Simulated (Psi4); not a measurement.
Psi4 1.11, HF/def2-svp, scf_type pk: V(S)(F)2(OSiH3) ([F][V]([F])(=[S])[O][SiH3]), 9 atoms. The geometry is a generated start, not checked to be a minimum at this level.

```json
{
  "task": "energy",
  "method": "scf",
  "basis": "def2-svp",
  "memory": "7 GB",
  "e_convergence": "1e-08",
  "d_convergence": "1e-07",
  "guess": "auto, which took SAD (default)",
  "diis_max_vecs": "10 (default)",
  "scf_initial_accelerator": "adiis (default)",
  "basis_functions": "124"
}
```

```xyz
9

V      0.2816     0.6715     1.3873
S      2.3085     0.4130     1.3333
F     -0.1686    -0.2444     2.6809
F      0.1264     2.3116     1.4400
O     -0.2124     0.0386    -0.0258
Si    -0.5294    -0.6762    -1.4627
H     -1.7380    -1.4740    -1.2191
H      0.6682    -1.4805    -1.7427
H     -0.7363     0.4402    -2.3910
```
Charge 0, spin multiplicity 1.

The reference run uses exact four-centre integrals (scf_type = pk). Single runs; times are not shown.

Settings tried, all else as in the reference:
- scf_type = dfdirj+cosx, cosx_radial_points_final = 50, cosx_spherical_points_final = 194
- scf_type = dfdirj+cosx, cosx_radial_points_final = 25, cosx_spherical_points_final = 50
- scf_type = cd, cholesky_tolerance = 0.001
- scf_type = dfdirj+snlink
- scf_type = direct
- scf_type = dfdirj+link
- scf_type = cd, cholesky_tolerance = 0.0001 (default)
- scf_type = cd, cholesky_tolerance = 1e-05
- scf_type = dfdirj+cosx, cosx_radial_points_final = 75, cosx_spherical_points_final = 302
- scf_type = dfdirj+cosx
- scf_type = cd, cholesky_tolerance = 1e-06
- scf_type = mem_df

Sort the settings: which keep to the reference within 0.10 meV/atom in energy, and which don't?

Within it: scf_type = direct; scf_type = cd, cholesky_tolerance = 1e-06. Outside: scf_type = cd, cholesky_tolerance = 1e-05; scf_type = dfdirj+link; scf_type = dfdirj+snlink; scf_type = mem_df; scf_type = cd, cholesky_tolerance = 0.0001 (default); scf_type = dfdirj+cosx, cosx_radial_points_final = 25, cosx_spherical_points_final = 50; scf_type = cd, cholesky_tolerance = 0.001; scf_type = dfdirj+cosx, cosx_radial_points_final = 50, cosx_spherical_points_final = 194; scf_type = dfdirj+cosx, cosx_radial_points_final = 75, cosx_spherical_points_final = 302; scf_type = dfdirj+cosx.

| setting | energy against the reference |
|---|---|
| scf_type = direct | under 0.001 meV/atom |
| scf_type = cd, cholesky_tolerance = 1e-06 | +0.0062 meV/atom |
| scf_type = cd, cholesky_tolerance = 1e-05 | +0.31 meV/atom |
| scf_type = dfdirj+link | −0.43 meV/atom |
| scf_type = dfdirj+snlink | −0.43 meV/atom |
| scf_type = mem_df | +0.91 meV/atom |
| scf_type = cd, cholesky_tolerance = 0.0001 (default) | −1.6 meV/atom |
| scf_type = dfdirj+cosx, cosx_radial_points_final = 25, cosx_spherical_points_final = 50 | −3.0 meV/atom |
| scf_type = cd, cholesky_tolerance = 0.001 | +10 meV/atom |
| scf_type = dfdirj+cosx, cosx_radial_points_final = 50, cosx_spherical_points_final = 194 | +38 meV/atom |
| scf_type = dfdirj+cosx, cosx_radial_points_final = 75, cosx_spherical_points_final = 302 | +39 meV/atom |
| scf_type = dfdirj+cosx | +47 meV/atom |

Total energies are compared; such shifts often cancel in part in energy differences. The DFDIRJ builders fit J, which adds its shift to that of exchange. Psi4 runs the final COSX grid once, on the density of the start grid. The COSX shifts of +38 to +47 meV/atom may thus come from that density, or from another SCF solution, and don't show that finer final grids are less accurate; the small shift of the coarsest grid may be a cancellation. No test of the SCF solution's stability was run. Also tried and not ranked: scf_type = cd, cholesky_tolerance = 0.01 (possibly another state). The tolerance is a choice made for this comparison.
